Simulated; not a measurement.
Base system: AlN in the wurtzite structure (space group P6_3mc, No. 186; a = 3.130 Å, c = 5.018 Å). Axes: x lies along a and z along c of the hexagonal cell.

Calculations: PBE, no spin-orbit coupling.

Strains are applied to the cell and any free atomic positions relax.

One change was made to it. Results:

```tsv
quantity	base	after
electron mass	–	0.28 mₑ along z, 0.30 mₑ across (at Γ)
gap character	direct at Γ	direct at Γ
pressure (mean of the normal stresses, compression positive)	0.0 kbar	24.6 kbar
energy relative to the base (free energy F)	0 meV/atom	+1.8 meV/atom
band gap	4.03 eV	4.17 eV
```

Problem. Which of these changes matches the shifts?
A. uniaxial strain ε_xx = −1.20 %
B. uniaxial strain ε_xx = −0.60 %
C. uniaxial strain ε_xx = −3.00 %
D. uniaxial strain ε_xx = −1.80 %

Solution. A, uniaxial strain ε_xx = −1.20 %. For comparison, the band gap in the other runs: uniaxial strain ε_xx = −0.60 % gives 4.10 eV; uniaxial strain ε_xx = −3.00 % gives 4.33 eV; uniaxial strain ε_xx = −1.80 % gives 4.23 eV.

Effective masses come from finite differences of ±0.01 Å⁻¹. No phonon test of stability was made. Labels are those of the standard path for the cell's own space group.
